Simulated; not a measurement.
NaCl: uniaxial strain ε_zz = +1.00 %

Consider NaCl in the rock salt structure (space group Fm-3m, No. 225; a = 5.696 Å). Axes: x, y, z lie along the cube axes.

Modification: the cell is stretched by 1.00 % along z with no lateral relaxation, atoms relaxed at fixed cell.

Calculations: PBE/PAW, no spin-orbit coupling. k-mesh 10×10×10 (Γ-centred); smearing 0.05 eV (Fermi–Dirac).

```tsv
quantity	base	changed	shift
volume per atom	23.09 Å³	23.33 Å³	+0.231 Å³
shortest interatomic distance	2.848 Å	2.848 Å	0.000 Å
energy relative to the base (free energy F)	0 meV/atom	+0.3 meV/atom	+0.3 meV/atom
pressure (mean of the normal stresses, compression positive)	0.00 GPa	-0.22 GPa	-0.22 GPa
band gap	5.00 eV	4.95 eV	-0.042 eV
gap character	direct at Γ	direct at Γ	–
electron mass	0.40 mₑ (at Γ)	0.40 mₑ (at Γ)	–
valence-band top at Γ (three highest levels, from the VBM)	0.00, 0.00, 0.00 eV	0.00, -0.01, -0.01 eV	–
stress (xx, yy, zz, yz, xz, xy; compression positive)	–	(-0.11, -0.11, -0.44, 0.00, 0.00, 0.00) GPa	–
```

Final structure:

```
CELL_PARAMETERS angstrom
      0.00000     2.84777     2.87625
      2.84777     0.00000     2.87625
      2.84777     2.84777     0.00000
ATOMIC_POSITIONS crystal
  Na 0.00000 0.00000 0.00000
  Cl 0.50000 0.50000 0.50000
```

Effective masses come from finite differences of ±0.01 Å⁻¹. Stability against distortions was not tested. Labels are those of the standard path for the cell's own space group.
